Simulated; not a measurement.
wurtzite GaAs, (0001) cell, strained to GaAs -3.0% (GaAs held in this type, which need not be the stable form; held in plane at the lattice of GaAs strained by -3 %): strain -3.00 and -3.00 % in plane, +1.11 % along the normal after relaxing.

```yaml
crystal:
  lattice:
    - [3.92809, 0.00000, 0.00000]
    - [-1.96405, 3.40183, 0.00000]
    - [0.00000, 0.00000, 6.74798]
  atoms:
    - { symbol: Ga, position: [0.33333, 0.66667, 0.00382] }
    - { symbol: As, position: [0.33333, 0.66667, 0.37218] }
    - { symbol: Ga, position: [0.66667, 0.33333, 0.50382] }
    - { symbol: As, position: [0.66667, 0.33333, 0.87218] }
```

Methods: PBE (plane waves to 420 eV, PAW); HSE06 (plane waves to 420 eV, PAW); HSE06 with spin-orbit coupling (plane waves to 420 eV, PAW). Geometries and values that name no level are of the first. Values not marked SOC have no spin–orbit coupling; PBE gaps are too small against experiment. Its k-point mesh 6×6×3, Fermi–Dirac width 0.01 eV. HSE06 ran on meshes of its own (6×6×3); its edges and gaps are taken over the mesh and over extra points off it, mostly where PBE has its edges.

All levels ran on one geometry.

| level | mesh | gap (eV) | valence edge over the mean potential (eV) | conduction edge (eV) |
|---|---|---|---|---|
| HSE06 | 6×6×3 | 1.16 | 1.76 | 2.92 |
| HSE06+SOC | 6×6×3 | 1.03 | 1.89 | 2.92 |
